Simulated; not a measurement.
Consider a (10-10) superlattice of 5 layers of GaP and 1 of GaAs (both in the wurtzite type), in-plane lattice that of GaAs; the cell holds Ga12P10As2 (GaP and GaAs held in this type, which need not be the stable form).

Levels used, each named beside its values: PBE (plane waves to 420 eV, PAW); HSE06 (plane waves to 420 eV, PAW). Geometries and values that name no level are of the first. Scalar-relativistic, without spin–orbit coupling; PBE gaps are too small against experiment. Its k-point mesh 8×5×2, Fermi–Dirac width 0.01 eV. HSE06 ran on meshes of its own (4×3×1); its edges and gaps are taken over the mesh and over extra points off it, mostly where PBE has its edges.

**Question.** Predict its period and gap.

**Answer.** 
* **period**: 19.98 Å
* **in-plane lattice vector**: 4.050 Å
* **strain of bulk GaP held on this lattice, in plane and along the normal**: +4.34 %, then -1.96 %
* **PBE gap of the superlattice over the mesh and listed points off it**: 0.66 eV
* **HSE06 gap of the superlattice over the mesh and listed points off it**: 1.50 eV
